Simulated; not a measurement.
Cubic perovskite RbZnF3, treated with PBE-D3(BJ) (PAW).

Settings: plane-wave cutoff 500 eV, 10×10×10 k mesh, Fermi–Dirac smearing 0.05 eV, scalar-relativistic PAW data made under PBE.

Cell (relaxed at this level):

```yaml
crystal:
  lattice:
    - [4.15535, 0.00000, 0.00000]
    - [0.00000, 4.15535, 0.00000]
    - [0.00000, 0.00000, 4.15535]
  atoms:
    - { symbol: Rb, position: [0.00000, 0.00000, 0.00000] }
    - { symbol: Zn, position: [0.50000, 0.50000, 0.50000] }
    - { symbol: F, position: [0.50000, 0.00000, 0.50000] }
    - { symbol: F, position: [0.00000, 0.50000, 0.50000] }
    - { symbol: F, position: [0.50000, 0.50000, 0.00000] }
```

Task: Predict the band gap.

Result: 
- band gap: 3.77 eV (on the SCF k mesh)

Spin–orbit coupling is not included.

Computed values are for the static lattice.

The result took about 50 core-seconds (a rough figure).
